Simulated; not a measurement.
Base system: ZrO2 (space group P4_2/nmc, No. 137).

```yaml
crystal:
  lattice:
    - [3.62104, 0.00000, 0.00000]
    - [0.00000, 3.62104, 0.00000]
    - [0.00000, 0.00000, 5.28293]
  atoms:
    - { symbol: Zr, position: [0.00000, 0.00000, 0.00000] }
    - { symbol: Zr, position: [0.50000, 0.50000, 0.50000] }
    - { symbol: O, position: [0.00000, 0.50000, 0.19276] }
    - { symbol: O, position: [0.00000, 0.50000, 0.69276] }
    - { symbol: O, position: [0.50000, 0.00000, 0.30724] }
    - { symbol: O, position: [0.50000, 0.00000, 0.80724] }
```

Cartesian axes are those of the cell as printed.

Level of theory: PBE (PAW, no SOC).

Before the change:

The pressure is 0.00 GPa and the electron mass is 2.3 mₑ along c, 0.61 mₑ across (at Γ).

One thing is altered: the cell is compressed by 3.16 % along x with no lateral relaxation; the atoms relax in the strained cell.

Problem. Estimate the effect on the pressure and electron mass.

Solution. The pressure (mean of the normal stresses, compression positive) goes from zero to 6.98 GPa; the electron mass goes from 2.3 mₑ along c, 0.61 mₑ across (at Γ) to 2.3 mₑ along z, 0.63 mₑ across (at Γ).

The levels and masses belong to the bands next to the band gap. Effective masses come from finite differences of ±0.01 Å⁻¹. No phonon test of stability was made. This is not the structure that ZrO2 has at room temperature and ambient pressure.
